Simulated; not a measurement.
Start from KCl in the rock salt structure (space group Fm-3m, No. 225).

```xyz
2
Lattice="0.0000 3.1214 3.1214 3.1214 0.0000 3.1214 3.1214 3.1214 0.0000" Properties=species:S:1:pos:R:3 pbc="T T T"
K      0.0000     0.0000     0.0000
Cl     3.1214     3.1214     3.1214
```

Cartesian axes are those of the cell as printed.

Calculations: PBEsol, scalar-relativistic without spin-orbit coupling.

Before the change:

- Valence-band top at Γ: 0.00, 0.00, 0.00 eV
- Valley order: Γ 5.10 eV; X along ⟨100⟩ 6.37 eV
- Pressure: 0.1 kbar

Now apply this change: biaxial strain +1.67 %, plane normal [111], relaxed out of plane (Cartesian); in-plane vectors clamped, the third vector and the atoms free.

Question: What does the calculation give for the valence-band top at Γ, out-of-plane strain, valley order and pressure after the change?

Answer: The valence-band top at Γ (three highest levels, from the VBM) becomes 0.00, -0.06, -0.06 eV (base: 0.00, 0.00, 0.00 eV); the out-of-plane strain comes out as -1.74 %; the valley order (the lowest conduction-band minima on the path, energy above the VBM, named in the base's zone) becomes Γ 5.01 eV; X along [001] 6.34 eV (base: Γ 5.10 eV; X along ⟨100⟩ 6.37 eV); the pressure (mean of the normal stresses, compression positive) shrinks by 2.9 kbar (0.1 kbar → -2.8 kbar).

The levels and masses belong to the bands next to the band gap. No phonon test of stability was made.
